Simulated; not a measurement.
**Worked example: self-consistent single point of CdCo₂N₂ (C2/m, 5 atoms in the cell) in the unnamed code**

Computed with PBEsol, PAW files made with PBE (plane waves; the unnamed code).

This input was run:

Unnamed-code input:
```yaml
crystal:
  lattice:
    - [2.655125, -1.532110, 0.000000]
    - [2.655125, 1.532110, 0.000000]
    - [-1.913092, 0.000000, 8.299729]
  atoms:
    - { symbol: Cd, position_ang: [1.698579, 0.000000, 4.149864] }
    - { symbol: Co, position_ang: [1.771393, -0.000000, 0.856781] }
    - { symbol: Co, position_ang: [1.625765, -0.000000, 7.442948] }
    - { symbol: N, position_ang: [-0.144062, -0.000000, 7.034601] }
    - { symbol: N, position_ang: [3.541220, 0.000000, 1.265128] }
kpoints:
  mp_grid:
    grid: [10, 10, 3]
hamiltonian:
  xc: pbesol
  pseudopotentials:
    paw: { folder: ./paw }
    kind: paw
scf:
  occupations:
    method: fermi_dirac
    width: 0.1
output:
  forces: true
  eigenvalues: true
  stress: true
```

Log, with long lists cut:

```
WARN basis.ecutwfc = 420 eV, the default
WARN dft: RAYON_NUM_THREADS=1 ignored (pool sized by the plan → 1); use --threads N
Pseudopotentials: kind: paw
Pseudopotential: Cd, paw, valence charge 20
Pseudopotential: Co, paw, valence charge 17
Pseudopotential: N, paw, valence charge 5
Crystal: 5 atoms, lattice volume = 67.526 Å³
Basis set: ecut = 420 eV, 1307 PW (Γ), exchange–correlation on 48×48×120 points (8 copies of the dense FFT grid, shifted against one another)
Bands: 39, of which v1, the nominal top of the filled ones, is band 32 counted from 1 (31 counted from 0)
Symmetry: 4 space group operations
Space group: C2/m (ITA 12), of the structure as read, at distance tolerance 4.1e-5 Å
k-points: 86 of 300
PAW frozen core: Cd, regenerated for the run's functional, and the local potential with it
PAW frozen core: Co, regenerated for the run's functional, and the local potential with it
PAW frozen core: N, regenerated for the run's functional, and the local potential with it
Initial density: superposition of atomic densities (chi_scale 0.1, normalization cell, long waves 74 % of neutral atoms (reshape's long-wave potential 1.74 eV rms, cloud 2.15 Å wide))
Initial wavefunctions: pseudopotential atomic-orbital guess
Eigensolver: davidson
Functional: x = pbesol(κ = 0.804, μ = 0.12345679012345678), c = pbesol(β = 0.046)
SCF iter   1: F=—  HF=-19126.656624 eV  |F-HF|=—  |Δ(HF+E_count)|=         —  Δρ=8.71e-2  dr2=4.62e0  ethr=3.10e-3  ⟨swp⟩=5.7  Hψ=11025  notcnv=0
all-band conjugate gradients solve this SCF's bands
preconditioner: auto → LDOS
SCF iter   2: F=—  HF=-19126.328597 eV  |F-HF|=—  |Δ(HF+E_count)|=   3.28e-1  Δρ=3.66e-2  dr2=9.79e-1  ethr=3.10e-3  ⟨swp⟩=2.7  Hψ=7230  notcnv=0  defer=2
SCF iter   3: F=—  HF=-19126.292611 eV  |F-HF|=—  |Δ(HF+E_count)|=   3.60e-2  Δρ=3.51e-2  dr2=5.77e-1  ethr=1.53e-3  ⟨swp⟩=2.9  Hψ=7252  notcnv=0
SCF iter   4: F=—  HF=-19126.090446 eV  |F-HF|=—  |Δ(HF+E_count)|=   2.02e-1  Δρ=6.17e-3  dr2=1.55e-2  ethr=9.01e-4  ⟨swp⟩=2.0  Hψ=7397  notcnv=0
SCF iter   5: F=—  HF=-19126.090068 eV  |F-HF|=—  |Δ(HF+E_count)|=   3.78e-4  Δρ=2.41e-3  dr2=2.37e-3  ethr=2.43e-5  ⟨swp⟩=2.0  Hψ=4987  notcnv=0
SCF iter   6: F=—  HF=-19126.089662 eV  |F-HF|=—  |Δ(HF+E_count)|=   4.06e-4  Δρ=3.65e-4  dr2=2.45e-5  ethr=3.70e-6  ⟨swp⟩=2.0  Hψ=4420  notcnv=0
SCF iter   7: F=—  HF=-19126.089712 eV  |F-HF|=—  |Δ(HF+E_count)|=   5.02e-5  Δρ=9.83e-5  dr2=1.98e-6  ethr=3.83e-8  ⟨swp⟩=2.1  Hψ=4886  notcnv=0
SCF iter   8: F=—  HF=-19126.089714 eV  |F-HF|=—  |Δ(HF+E_count)|=   2.44e-6  Δρ=1.99e-5  dr2=2.00e-7  ethr=3.10e-9  ⟨swp⟩=2.0  Hψ=4303  notcnv=0
SCF iter   9: F=-19126.089714 eV  HF=-19126.089714 eV  |F-HF|=9.06e-10  |Δ(HF+E_count)|=   1.09e-7  Δρ=3.25e-6  dr2=6.08e-9  ethr=1.56e-10  ⟨swp⟩=4.0  Hψ=10960  notcnv=0
SCF 1 converged in 9 iterations: F = -19126.089714 eV  dr2 = 6.08e-9
SCF converged after 9 iterations
Free energy (F): -19126.089714 eV
Harris-Foulkes:  -19126.089714 eV  (|F-HF|=9.06e-10)
Internal energy: -19126.003224 eV  (E = F + TS)
E sigma→0 (E₀):  -19126.046469 eV
Entropy (-TS):   -0.086491 eV (-17.298 meV/atom)
Fermi energy:    11.857858 eV
--- Per-component energies (eV) ---
  E_band       = -1151.802860
  E_kinetic    = 1272.971198
  E_local      = -11898.615110  (includes V_loc(G=0)·N_el)
  E_nonlocal   = 1068.104167
  E_hartree    = 5343.170220
  E_xc         = -453.754269
  E_vxc        = -578.640741  (∫ρ·V_xc dr)
  E_paw        = -7351.355694  (= ΣΔE_a)
  E_vpaw       = -1701.961260  (= ΣTr[D̂ρ^β])
  E_aug_tail   = 0.001743  (compensation charges beyond the density's cutoff)
  E_ewald      = -7107.300476
  E_core_change = 0.774998  (= ΣΔE_core)
  E_smearing   = -0.086491  (= −TS)
  E_closure    = 0.000000  (closes the sum)
  Σ components = -19126.089714   (vs F -19126.089714, Δ=0.00e0)
--- Forces (eV/Å), atoms counted from 1 ---
  atom   1  Cd     0.00000000     0.00000000     0.00000000
  atom   2  Co    -0.01037921     0.00000000    -0.12746719
  atom   3  Co     0.01037921    -0.00000000     0.12746719
  atom   4  N      0.00270488    -0.00000000     0.35807298
  atom   5  N     -0.00270488     0.00000000    -0.35807298
  max |Σ_I F_I| component: 0.00e0 eV/Å
--- Stress (GPa, compression-positive) ---
       -7.886182      -0.000000       0.033242
       -0.000000      -7.883825       0.000000
        0.033242       0.000000      -5.632225
  P = ⅓ Tr σ = -7.1341 GPa (-71.341 kbar)
  The stress holds the Pulay correction. Without it, at fixed plane waves, as pw.x and ABINIT print it: P = -7.3579 GPa
--- Band table (eV; the first three rows and the last of 86) ---
  k-point 0: bands = ["-90.4486", "-83.5959", "-83.5624", "-51.5297", "-51.5056", "-51.5052", "-47.1078", "-47.1073", "-47.0514", "-47.0500", "-46.9673", "-46.8380", "-4.9231", "-3.9695", "2.9698", "3.3880", "3.3906", "3.9273", "3.9275", "5.0844", [...]
  k-point 1: bands = ["-90.4486", "-83.5959", "-83.5624", "-51.5297", "-51.5056", "-51.5052", "-47.1078", "-47.1073", "-47.0514", "-47.0500", "-46.9673", "-46.8380", "-4.9201", "-3.9738", "2.9693", "3.3880", "3.3906", "3.9272", "3.9273", "5.1729", [...]
  k-point 2: bands = ["-90.4484", "-83.5949", "-83.5628", "-51.5293", "-51.5090", "-51.5062", "-47.1114", "-47.1092", "-47.0584", "-47.0501", "-46.9608", "-46.8393", "-4.8089", "-3.8942", "3.0500", "3.3629", "3.4648", "3.8530", "3.9148", "5.1943", [...]
  k-point 85: bands = ["-90.4461", "-83.5820", "-83.5711", "-51.5412", "-51.5260", "-51.5150", "-47.1450", "-47.1260", "-47.1104", "-47.0505", "-46.9034", "-46.8650", "-3.5150", "-3.2248", "2.8304", "3.2683", "3.7985", "3.8449", "4.2521", "4.9254", [...]
```

The run converged in 9 iterations.

The starting cell comes from a database of computed structures (which also holds hypothetical and non-ambient phases and stackings), without a prior relaxation at this level. Spin polarisation is off, so a magnetic state, if there is one, cannot be reached. With a pressure of about -7 GPa the cell is away from its equilibrium volume at this level. The unnamed code's pressure includes its estimate of the finite-basis (Pulay) stress.
